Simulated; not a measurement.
Consider a 16-atom cell of (Al,B)As started in the zinc blende structure, site fractions Al 0.625, B 0.375, short-range order -0.07 among the nearest mixed sites (0 is random, a negative value favours unlike neighbours), space group R3m at the end, an ordered arrangement that its symmetry holds. Its start:

```xyz
16
Lattice="0.0000 5.3280 5.3280 5.3280 0.0000 5.3280 5.4741 5.4741 -0.1461" Properties=species:S:1:pos:R:3 pbc="T T T"
Al    -0.0675    -0.0675    -0.0240
Al     2.7737     2.7737    -0.1098
Al     2.6880    -0.0675     2.7315
B      5.4007     2.7657     2.5913
Al    -0.0675     2.6880     2.7315
B      2.7657     5.4007     2.5913
Al     2.5835     2.5835     5.4085
B      5.4007     5.4007     5.2262
As     1.3664     1.3664     1.2976
As     4.0959     4.0959     1.5299
As     4.1830     1.5559     3.8090
As     6.4620     4.0959     3.8961
As     1.5559     4.1830     3.8090
As     4.0959     6.4621     3.8961
As     4.1830     4.1830     6.4361
As     6.5908     6.5908     6.7292
```

The mixing enthalpy is taken against the end members in the zinc blende type, relaxed in the same cell and mesh.

Values marked by level come from PBE (plane waves to 420 eV, PAW); HSE06 (plane waves to 420 eV, PAW). Geometries and values that name no level are of the first. Scalar-relativistic, without spin–orbit coupling; PBE gaps are too small against experiment. Its k-point mesh 4×4×4, Fermi–Dirac width 0.01 eV. HSE06 ran on meshes of its own (3×3×3); its edges and gaps are taken over the mesh and over extra points off it, mostly where PBE has its edges.

```tsv
end member	weight	volume per atom (Å³)	PBE gap (eV)
AlAs	0.625	23.52	1.51
AsB	0.375	13.91	1.22
```

Problem. Predict the alloy's volume, bond lengths, mixing enthalpy and gap.

Solution. The volume per atom is 19.88 Å³ and the Al–As bonds (within 1.22 times the sum of covalent radii) is 2.428 Å on average, from 2.355 to 2.513 (20). The As–B bonds (within 1.22 times the sum of covalent radii) comes out as 2.222 Å on average, from 2.119 to 2.351 (12) and the mixing enthalpy per site of the mixed sublattice is 427 meV. The departure of the mean lattice parameter from Vegard's line is +0.6 % and the PBE gap over the mesh and listed points off it is 0.32 eV. The HSE06 gap (3×3×3 mesh) is 1.00 eV.
